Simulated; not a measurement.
Bond-angle distributions (per cent of the angles at each element, bins of 10°) of a relaxed model of amorphous silicon (Si64) at 2.22 g/cm³. All values below come from PBE, scalar-relativistic without spin-orbit coupling (plane waves to 420 eV, PAW).

Preparation: random packing, a CHGNet melt and quench, and a DFT relaxation. The hot cell started wider than the set density and was brought back towards it in steps. It is the lowest in DFT energy of 2 quenches. It is a model cell: composition and starting density were chosen by hand, and all elements were melted together. No dispersion term was used. A short ab initio anneal came between quench and relaxation. Its density started from a set value of 2.21 and ended at 2.22 g/cm³. Cooling (nominally 120 K/ps over its main leg) ran many orders faster than in experiment, which tends to leave more defects and strain. One small periodic cell is one sample of the glass; other quenches scatter about these values. The volume was free in the relaxation, at fixed shape. Stress components on the final sampling reach 1.2 GPa. On a 2×2×2 Γ-centred mesh force components of up to 0.16 eV/Å stay, since the relaxation ran on one k-point at (1/4, 1/4, 1/4).

Cut-offs for bonds: Si-Si 2.70 Å.

```
angle (°)  at Si
---------  -----
50-60          1
60-70          2
70-80          1
80-90          7
90-100        22
100-110       25
110-120       21
120-130       13
130-140        5
140-150        2
150-160        1
160-170        1
170-180        0
```

They go with these counts of neighbours within the cut-offs, cation contacts included: Si mean 4.1, most often 4.
